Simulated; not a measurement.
## Response to strain in VSi2

Take VSi2 (space group P6_422, No. 181) as the base.

```
CELL_PARAMETERS angstrom
      4.56659     0.00000     0.00000
     -2.28329     3.95478     0.00000
      0.00000     0.00000     6.36638
ATOMIC_POSITIONS crystal
  V  0.00000 0.50000 0.33333
  V  0.50000 0.00000 0.00000
  V  0.50000 0.50000 0.66667
  Si 0.83717 0.67433 0.00000
  Si 0.16283 0.83717 0.66667
  Si 0.32567 0.16283 0.33333
  Si 0.16283 0.32567 0.00000
  Si 0.83717 0.16283 0.66667
  Si 0.67433 0.83717 0.33333
```

Cartesian axes are those of the cell as printed.

Strains are applied to the cell and any free atomic positions relax; under biaxial strain the out-of-plane vector relaxes too; under stress the whole cell relaxes.

Calculations: PBE/PAW, spin-orbit coupling left out, earlier PAW set.

Notes on the quantities. pressure: mean of the normal stresses, compression positive; energy relative to the base: free energy F.

```csv
change,pressure,energy relative to the base,shortest interatomic distance,space group
base,0.0 GPa,0 meV/atom,2.482 Å,P6_422 (No. 181)
"biaxial strain −2.97 %, plane normal [001], relaxed out of plane",9.1 GPa,–,2.487 Å,P6_422 (No. 181)
"biaxial strain +0.93 %, plane normal [001], relaxed out of plane",-2.3 GPa,–,2.482 Å,P6_422 (No. 181)
isotropic strain −0.95 %,5.3 GPa,___,2.459 Å,P6_422 (No. 181)
uniaxial strain ε_xx = −1.14 %,2.0 GPa,+2.0 meV/atom,2.478 Å,C222 (No. 21)
uniaxial strain ε_yy = −1.85 %,3.3 GPa,+5.3 meV/atom,2.473 Å,C222 (No. 21)
uniaxial strain ε_zz = −1.03 %,___,+1.9 meV/atom,2.464 Å,P6_422 (No. 181)
tensor shear ε_xz = +3.99 %,0.6 GPa,+34 meV/atom,2.445 Å,C2 (No. 5)
"uniaxial stress, 8 GPa compression along x",–,+6.7 meV/atom,2.481 Å,C222 (No. 21)
```

Problem. What belongs in the blanks?

Solution. 
- isotropic strain −0.95 %, energy relative to the base: +5.9 meV/atom
- uniaxial strain ε_zz = −1.03 %, pressure: 2.1 GPa

Without a gap, meshes like the base's 12×12×8 leave anisotropic stresses uncertain by several tenths of a GPa, and small strain energies with them. Beyond what the load breaks, stability against distortions was not tested. Starting moments died away, wholly or in part, for the base; another magnetic solution may exist. All final runs are without spin polarisation. An odd electron count without spin: VSi2.
